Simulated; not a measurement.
Surface energy of the (0001) surface of hexagonal (lonsdaleite) Ge in its 1x1 cell, outermost plane spacing 0.84 Å in the ideal cut, worked from total energies, which count from the potentials' own zero.

Method: PBEsol, at the PBE geometry (plane waves to 420 eV, PAW).

Model: 8-atom slab, 10.9 Å thick at the start, 7x7x1 mesh, Fermi-Dirac 0.025 eV, dipole correction, single point; on the structure that PBE left under its start's symmetry; no spin (no spin-polarised run to compare, though such a face may carry moments), no spin-orbit, no U. The slab shows no gap over 0.04 eV on its mesh.

```tsv
quantity	value
slab, Ge8	-34025.6392 eV
bulk cell, Ge4, on the slab's in-plane mesh	-17013.8690 eV
area of one face	14.278 Å²
```

### Question
What surface energy follows, as the mean over the slab's two faces?

### Answer
the slab holds N = 2 bulk cells, so E(slab) − N·E(bulk) = 2.099 eV. Divided by 2A = 28.56 Å² this is 73.5 meV/Å², and with 1 eV/Å² = 16.02 J/m², γ = 1.18 J/m².
